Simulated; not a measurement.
**CoP, response to strain**

Base system: CoP (space group Pnma, No. 62; a = 4.9996 Å, b = 3.2350 Å, c = 5.4686 Å; non-magnetic). Axes: x, y, z lie along a, b, c of the conventional cell.

Strains are applied to the cell and any free atomic positions relax; under biaxial strain the out-of-plane vector relaxes too.

Method: PBEsol, PAW, 420 eV (scalar-relativistic without spin-orbit coupling).

Notes on the quantities. pressure: mean of the normal stresses, compression positive.

```csv
case,pressure,volume per atom
base,0.0 GPa,11.06 Å³
"biaxial strain −0.27 %, plane normal [001], relaxed out of plane",0.7 GPa,11.02 Å³
"biaxial strain +0.27 %, plane normal [001], relaxed out of plane",-0.7 GPa,11.09 Å³
"biaxial strain +2.66 %, plane normal [001], relaxed out of plane",-6.4 GPa,11.41 Å³
"biaxial strain +4.01 %, plane normal [001], relaxed out of plane",-9.1 GPa,11.59 Å³
```

Without a gap, meshes like the base's 9×14×9 leave anisotropic stresses uncertain by several tenths of a GPa, and small strain energies with them. Stability against distortions was not tested. Seeded moments were not kept for the base. The final runs are not spin-polarised.
